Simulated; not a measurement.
This concerns the energy of cell A over Ga (Cmce) and Sc (hcp) and N2 (gas). Reaction: 4 Ga (Cmce) + 2 Sc (hcp) + 3 N2 (gas) → cell A. A negative value means that the right-hand side lies lower. The value is per atom of the right-hand side.

Cell A: a periodic stack of composition Sc2Ga4N6, 5.28 g/cm³, strained in plane, with a, b and their angle held at those of GaN (wurtzite, P6₃mc); spin state with PBE: run without spin, k-point mesh 17×17×3.
```yaml
crystal:
  lattice:
    - [3.21837, 0.00000, 0.00000]
    - [-1.60919, 2.78719, 0.00000]
    - [0.00000, 0.00000, 15.87168]
  atoms:
    - { symbol: Sc, position: [0.00000, 0.00000, 0.02333] }
    - { symbol: N, position: [0.33333, 0.66667, 0.08518] }
    - { symbol: Sc, position: [0.66667, 0.33333, 0.19116] }
    - { symbol: N, position: [0.00000, 0.00000, 0.24784] }
    - { symbol: Ga, position: [0.00000, 0.00000, 0.36847] }
    - { symbol: N, position: [0.33333, 0.66667, 0.41312] }
    - { symbol: Ga, position: [0.33333, 0.66667, 0.53449] }
    - { symbol: N, position: [0.00000, 0.00000, 0.57894] }
    - { symbol: Ga, position: [0.00000, 0.00000, 0.70041] }
    - { symbol: N, position: [0.33333, 0.66667, 0.74476] }
    - { symbol: Ga, position: [0.33333, 0.66667, 0.86619] }
    - { symbol: N, position: [0.66667, 0.33333, 0.91677] }
```

Reference: Ga (Cmce), 4 atoms in the cell, k-point mesh 16×16×14 on the run's own vectors. Conventional cell: a = 4.591 Å, b = 7.735 Å, c = 4.577 Å, α = 90.00°, β = 90.00°, γ = 90.00°.

Reference: Sc (hcp, P6₃/mmc), 2 atoms in the cell, k-point mesh 24×24×12 on the run's own vectors. Conventional cell: a = b = 3.3177 Å, c = 5.1849 Å, α = β = 90.00°, γ = 120.00°.

Reference: an isolated N2 molecule (singlet) in a box of 11 × 11 × 13 Å.

All numbers come from an electronic-structure code, plane waves with PAW, the program's default PAW set, cutoff 420 eV, 500 eV for r2SCAN. The structures are at rest with PBE, within the held lattices; other levels are single points on them. Neutral cells; Fermi-Dirac smearing of at most 0.10 eV in the solids, energies taken to zero width. The lattices are those relaxed with PBE or held as stated, so at other levels the solids can be strained, which adds to the spread. A dispersion term (D3(BJ), or D4 for r2SCAN) was computed beside these levels and is taken off wherever the name lacks it. Static lattices, no vibrational contributions. The structures are the rest points that the relaxations reached, not proven lowest. Values are for these cell sizes. Cell A has symmetry P3m1 and got no random move, so less symmetric positions, which may lie lower, weren't tried.

Task: What is the computed value (PBE)?

Result: -828 meV/atom, for 4 Ga (Cmce) + 2 Sc (hcp) + 3 N2 (gas) → cell A.

Task: List the value at the remaining levels and say how far they part.

Result: 
```tsv
Level	value (meV/atom)	less PBE
r2SCAN	-1062	-234
```

The levels span 234 meV/atom, from r2SCAN (-1062) to PBE (-828).
